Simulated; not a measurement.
The reference is AlN in the wurtzite structure (space group P6_3mc, No. 186; a = 3.114 Å, c = 4.983 Å). Axes: x lies along a and z along c of the hexagonal cell.

All numbers come from PBEsol (PAW; 420 eV plane waves; without spin-orbit coupling).

Base values:

```
Quantity                        Result
-----------------------------  -------
Shortest interatomic distance  1.891 Å
```

Perturbation: uniaxial strain ε_xx = −0.60 %, all other strain components held at zero; the atoms relax in the strained cell.

Question: Estimate the effect on the stress.

Answer: The stress (xx, yy, zz, yz, xz, xy; compression positive) amounts to (2.30, 0.83, 0.66, 0.00, 0.00, 0.00) GPa.

Question: What happens to the electron mass?

Answer: The electron mass comes out as 0.30 mₑ along x, 0.30 mₑ along y, 0.29 mₑ along z (at Γ).

Question: What does the calculation give for the shortest interatomic distance after the change?

Answer: The shortest interatomic distance shrinks by 0.0048 Å to 1.887 Å.

Question: Predict the new energy relative to the base.

Answer: The energy increases by 0.4 meV/atom.

The levels and masses belong to the bands next to the band gap. Masses are band curvatures over ±0.01 Å⁻¹ around the edge. No phonon test of stability was made.
